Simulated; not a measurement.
Structure of amorphous Si33N44H4 on bcc W (110) (periodic cell): The frame is taken from a snapshot of dynamics held at 300 K (mean kinetic temperature of the stretch 333 K), run with the CHGNet potential and a short-range wall. N atoms were pushed apart under 1.9 Å during the dynamics, to hinder bonds among them. The film was packed at a set density and make-up, and crystal atoms are held in the hot stages. The stretch lasted under a few ps.

```
W48H4N44Si33
1.0
    9.55287     0.00000     0.00000
    0.00000     9.00653     0.00000
    0.00000     0.00000    19.75296
W Si N H
48 33 44 4
Direct
  0.15940   0.00125   0.00612
  0.99468   0.24499   0.01328
  0.15406   0.52945   0.01095
  0.00462   0.75632   0.00606
  0.48761   0.00711   0.01274
  0.31820   0.26748   0.01746
  0.48028   0.52496   0.00539
  0.34306   0.76517   0.01972
  0.80303   0.00706   0.01350
  0.64131   0.26223   0.01804
  0.82917   0.50300   0.01856
  0.68257   0.74905   0.00647
  0.00000   0.00000   0.12918
  0.16666   0.25000   0.12918
  0.00000   0.50000   0.12918
  0.16666   0.75000   0.12918
  0.33333   0.00000   0.12918
  0.50000   0.25000   0.12918
  0.33333   0.50000   0.12918
  0.50000   0.75000   0.12918
  0.66667   0.00000   0.12918
  0.83333   0.25000   0.12918
  0.66667   0.50000   0.12918
  0.83333   0.75000   0.12918
  0.16666   0.00000   0.24317
  0.00000   0.25000   0.24317
  0.16666   0.50000   0.24317
  0.00000   0.75000   0.24317
  0.50000   0.00000   0.24317
  0.33333   0.25000   0.24317
  0.50000   0.50000   0.24317
  0.33333   0.75000   0.24317
  0.83333   0.00000   0.24317
  0.66667   0.25000   0.24317
  0.83333   0.50000   0.24317
  0.66667   0.75000   0.24317
  0.99593   0.98244   0.36391
  0.18838   0.23938   0.35546
  0.00237   0.50837   0.35716
  0.17440   0.74678   0.35534
  0.32570   0.98886   0.35847
  0.49751   0.25762   0.36101
  0.33155   0.49958   0.35505
  0.50335   0.75069   0.36028
  0.64943   0.00816   0.35586
  0.83445   0.25107   0.34859
  0.66264   0.50538   0.35388
  0.82691   0.75283   0.36014
  0.38650   0.76446   0.59795
  0.99587   0.09243   0.64978
  0.05382   0.92407   0.49966
  0.38345   0.05645   0.61669
  0.54446   0.05780   0.77443
  0.70014   0.69295   0.62770
  0.04652   0.29060   0.75639
  0.13798   0.58198   0.53828
  0.11090   0.80977   0.64629
  0.48665   0.54131   0.45779
  0.81978   0.52967   0.44608
  0.10178   0.77004   0.85897
  0.16676   0.38156   0.89107
  0.67886   0.24817   0.45795
  0.87082   0.63750   0.87340
  0.60013   0.93141   0.51843
  0.59292   0.50457   0.85136
  0.76986   0.50309   0.73480
  0.43396   0.70909   0.83231
  0.20126   0.55185   0.75257
  0.92518   0.42553   0.63213
  0.22176   0.33085   0.63471
  0.49304   0.95087   0.88414
  0.93433   0.76370   0.72977
  0.67082   0.20936   0.68615
  0.85883   0.72785   0.52106
  0.47573   0.50554   0.70165
  0.79457   0.31750   0.92254
  0.47813   0.25048   0.91502
  0.01880   0.09407   0.88879
  0.84726   0.14597   0.54376
  0.03077   0.31263   0.44516
  0.33497   0.32008   0.47979
  0.34598   0.92383   0.94280
  0.05635   0.76465   0.55790
  0.58113   0.87818   0.43654
  0.51977   0.63763   0.90533
  0.14372   0.40924   0.80574
  0.12052   0.20528   0.68310
  0.98302   0.92142   0.68756
  0.90587   0.84977   0.45404
  0.28021   0.87941   0.64031
  0.30212   0.44894   0.68995
  0.98869   0.14705   0.80701
  0.93299   0.42276   0.71884
  0.86858   0.27573   0.48695
  0.25378   0.69364   0.81663
  0.31114   0.44540   0.94574
  0.71707   0.81169   0.56501
  0.32475   0.22668   0.58189
  0.45549   0.92466   0.56177
  0.84690   0.21487   0.62923
  0.15387   0.20385   0.92528
  0.76425   0.53019   0.82224
  0.05732   0.91358   0.91363
  0.81413   0.56932   0.58793
  0.67835   0.10311   0.51972
  0.51942   0.86656   0.80298
  0.00580   0.05392   0.55749
  0.34926   0.16276   0.42409
  0.94996   0.76617   0.81555
  0.63957   0.92265   0.93691
  0.51182   0.64882   0.64153
  0.50116   0.10452   0.68605
  0.86525   0.13952   0.93131
  0.04340   0.61000   0.91756
  0.46753   0.12456   0.84422
  0.77665   0.68693   0.70648
  0.07242   0.51447   0.46534
  0.65766   0.45868   0.47432
  0.48882   0.55487   0.78468
  0.08643   0.67038   0.70287
  0.62195   0.35403   0.89840
  0.16367   0.91585   0.42809
  0.63679   0.39902   0.69547
  0.71070   0.11147   0.75672
  0.08875   0.44005   0.59394
  0.77129   0.13253   0.79767
  0.29267   0.65757   0.54954
  0.95181   0.05547   0.78002
  0.79198   0.65803   0.93518
```

All values below come from PBE, scalar-relativistic without spin-orbit coupling (plane waves to 420 eV, PAW). Sampling: a 2×2×1 Γ-centred mesh; Fermi-Dirac width 0.1 eV; no spin polarisation.

Problem. What static pressure (without the ions' kinetic part) does the frame have on this sampling and cutoff?

Solution. 0.12 GPa

Problem. Give the DFT forces beside those of the CHGNet potential, and the mean absolute difference of the components.

Solution. 
```
atom     Fx     Fy     Fz  Fx CHGNet  Fy CHGNet  Fz CHGNet
----  -----  -----  -----  ---------  ---------  ---------
W1     1.81   0.19  -0.07       0.55      -0.02      -0.04
W2     0.35   0.83   0.84       0.17       0.59       0.30
W3     0.15  -1.29   0.90      -0.05      -0.83       0.33
W4    -0.70   1.73   0.83      -0.38       0.97      -0.10
W5     1.60   1.33   1.11       0.80       0.45      -0.16
W6     0.24  -0.43  -0.88       0.16      -0.42      -0.46
W7     0.20  -0.18  -0.11       0.65      -0.31      -0.44
W8    -1.54  -0.62   0.30      -0.53      -0.24      -0.05
W9     0.64  -0.12  -0.50       0.04      -0.29      -0.06
W10   -0.44   0.70   2.25       0.21       0.14       0.63
W11    0.48  -0.91   0.82       0.27      -0.32      -0.25
W12   -2.19   0.51  -0.05      -1.25       0.64      -0.07
W13   -0.22   0.02  -0.94      -0.13      -0.08      -0.56
W14   -0.32   0.10  -0.08      -0.24       0.04      -0.07
W15   -0.04   0.29  -0.36       0.06       0.04      -0.15
W16   -0.36   0.38  -0.89      -0.27       0.20      -0.17
W17   -0.57   0.13   0.27      -0.34       0.12      -0.04
W18   -0.61   0.32   0.06      -0.43       0.15       0.22
W19   -0.08  -0.07  -0.30      -0.07       0.21      -0.16
W20    0.66   0.08  -0.60       0.43       0.00      -0.11
W21   -0.28  -0.11   0.01      -0.01      -0.05       0.01
W22   -0.30  -0.18  -0.32       0.03       0.02      -0.28
W23   -0.16   0.38  -0.53      -0.27       0.19      -0.44
W24    0.19   0.27  -1.04       0.02       0.09      -0.48
W25   -0.06  -0.23   0.39      -0.21      -0.02       0.00
W26    0.15  -0.21  -0.01       0.21      -0.11      -0.07
W27    0.00  -0.18  -0.20       0.00      -0.06      -0.15
W28   -0.17   0.06   0.92      -0.16       0.09       0.22
W29    0.04   0.14   0.17      -0.15      -0.03      -0.04
W30    0.44  -0.34  -0.72       0.15       0.04      -0.35
W31   -0.38   0.05  -0.15      -0.23       0.05      -0.34
W32   -0.08  -0.19   0.06       0.09      -0.01      -0.11
W33   -0.04  -0.18   0.37       0.09      -0.15       0.15
W34    0.13   0.11  -0.34      -0.19      -0.04      -0.20
W35   -0.20   0.46  -0.71       0.08       0.15      -0.17
W36   -0.19   0.14   0.34       0.04       0.14       0.04
W37   -0.61   1.47  -0.82      -0.08       0.53      -0.16
W38   -1.25   1.43   0.49      -0.69       0.23      -0.20
W39    0.74   0.04  -0.72       0.51      -0.04      -0.43
W40   -0.46  -0.70  -0.54      -0.50      -0.15      -0.12
W41    0.47   0.44   1.21       0.11       0.04       0.32
W42    0.09  -1.08  -0.79       0.43      -0.43       0.01
W43   -0.21   1.05  -0.91       0.05       0.07      -0.01
W44   -0.76  -0.54   0.48       0.08      -0.06       0.41
W45    1.39   0.05  -0.09       0.54      -0.21       0.23
W46    0.77  -0.90   0.65       0.38      -0.19       1.04
W47   -0.67  -0.21  -1.20      -0.56      -0.47      -0.27
W48    1.01  -0.04   0.14       0.47       0.29       0.33
Si49   2.92  -0.68  -0.33       1.33      -0.83      -0.32
Si50  -0.48  -0.73  -2.30      -0.25      -0.40      -1.25
Si51   0.08  -1.97  -1.85       0.34      -0.71      -1.11
Si52   0.25  -0.05   0.65       0.44       0.03       0.52
Si53  -1.63  -2.39  -2.63      -0.88      -1.45      -1.89
Si54  -1.38  -2.77   0.37      -1.08      -1.78       0.54
Si55  -0.56  -0.48  -0.06      -0.47      -0.19       0.04
Si56  -1.38  -1.02  -1.01      -0.13       0.45       0.35
Si57   1.46   0.57  -0.82       0.96       0.35      -0.47
Si58   0.59  -0.55   0.30       0.18      -0.27      -0.44
Si59   0.93   0.90   2.27       0.33       0.69       0.70
Si60   1.87  -1.65   1.86       1.08      -1.01       1.07
Si61   0.98   1.37   2.90       0.70       0.39       1.43
Si62  -0.66   1.12  -0.48       0.18       0.62      -0.74
Si63   1.90  -1.12  -1.26       0.58      -0.33      -0.01
Si64   2.86  -0.54  -0.63       1.86      -0.53      -0.55
Si65   1.10   2.16   0.31       0.53       1.13       0.08
Si66   0.52   0.83   1.68       0.41       0.26       1.08
Si67  -0.54  -0.15  -0.93      -0.40      -0.36      -0.68
Si68  -0.06   2.34   0.12      -0.29       1.36      -0.20
Si69  -1.03   1.56  -3.38      -0.85       0.98      -1.81
Si70  -0.71  -0.43  -1.65      -0.41      -0.30      -0.81
Si71  -0.01   0.36   1.34      -0.07       0.07       0.99
Si72  -0.76  -0.69   1.02      -0.30      -0.64       0.65
Si73  -0.72   0.16  -1.15      -0.73       0.14      -0.82
Si74  -0.41  -1.72   0.33      -0.20      -0.95       0.91
Si75   1.04   0.40  -1.55       0.63       0.23      -0.87
Si76   1.93   1.16   0.22       1.00       0.60       0.57
Si77  -1.53  -3.25   0.18      -0.59      -1.16       0.58
Si78   0.00  -0.38   1.00       0.49       0.06       0.50
Si79  -0.35  -1.23   1.16      -0.12      -0.86       0.86
Si80   0.34   0.87   1.26      -0.51       0.65       1.09
Si81  -0.69  -0.83  -0.20      -0.07      -0.85      -0.16
N82    0.38  -0.73  -0.78       0.42      -0.05      -0.23
N83    0.11  -0.71   0.74      -0.33      -0.74       0.16
N84    0.05   0.32  -1.47       0.08       0.11      -0.72
N85   -0.01  -0.02  -0.14      -0.28       0.00       0.11
N86    0.06  -0.41  -0.26       0.36       0.03      -0.26
N87   -0.06   0.63   1.21       0.02       0.35       0.85
N88    0.19   1.07  -1.04       0.25       0.91      -0.92
N89    0.40   1.64   0.39      -0.09       0.28       0.27
N90   -2.76   1.35   1.70      -1.75       0.94       1.26
N91    0.98   1.52   1.50       0.84       0.88       1.20
N92    0.16  -0.53  -1.20      -0.04      -0.42      -0.90
N93   -1.07  -1.01   0.47      -0.68      -0.69      -0.16
N94    0.62   1.66  -1.77       0.43       1.00      -1.55
N95   -0.92   0.26  -0.30      -0.48       0.20      -0.01
N96   -0.88  -0.63  -1.62      -1.12      -0.34      -1.12
N97    0.16   2.62  -2.07       0.04       2.08      -1.52
N98    0.19  -0.92  -0.06       0.12      -0.48      -0.29
N99   -1.03   0.42   0.63      -0.72       0.29       0.52
N100  -1.07   0.08   1.13      -0.67       0.18       0.81
N101  -0.82  -0.72  -0.68      -0.71      -0.21      -0.21
N102  -0.41  -0.26  -0.48       0.06      -0.22       0.08
N103   0.94   0.43   0.25       0.61       0.12       0.40
N104   2.11  -2.45   1.68       2.01      -1.58       0.36
N105   0.42   0.55   0.72       0.10      -0.02       0.41
N106  -0.58   0.76   0.86      -0.35       0.37       0.28
N107  -0.35   0.89   1.70      -0.46       0.39       1.02
N108  -0.42  -0.18   0.62      -0.24       0.43       0.82
N109  -1.38  -0.65  -0.36      -0.99      -0.07      -0.09
N110   0.10   0.29   1.52       0.07       0.26       1.14
N111   0.22   0.52  -0.01       0.11       0.59      -0.22
N112   0.95   0.31  -0.06       0.41       0.06       0.04
N113   0.52  -0.17  -0.69      -0.15      -0.09      -0.48
N114  -0.43   1.64  -2.01      -0.12       0.49      -0.80
N115  -0.32   1.06   1.61      -0.54       0.81       0.85
N116  -0.03   0.76   0.69      -0.20       0.67       0.57
N117  -1.56  -0.13  -1.31      -0.40      -0.60      -1.02
N118  -0.66  -1.24  -0.79      -0.82      -0.58      -0.08
N119  -0.39  -0.61  -0.30      -0.46      -0.08      -0.07
N120   0.60  -0.93   0.34       0.71      -0.63       0.12
N121  -0.41  -1.44  -0.35       0.16      -1.01      -0.22
N122   0.72   0.00   0.69       0.21       0.08       0.59
N123  -0.22  -0.16   0.40      -0.15      -0.25       0.05
N124   0.72  -0.19   0.76       0.47      -0.03       0.22
N125   0.45  -0.83   1.29       0.30      -0.33       0.69
H126   0.43   0.42  -0.09       0.34       0.27       0.08
H127   0.58  -0.25   0.15       0.03      -0.26       0.22
H128   0.33   0.53   0.24       0.21       0.40       0.12
H129  -1.08   0.28   1.00      -0.21       0.16       0.32
```
(forces in eV/Å)
Mean absolute difference 0.397 eV/Å against an r.m.s. DFT component of 0.97 eV/Å.
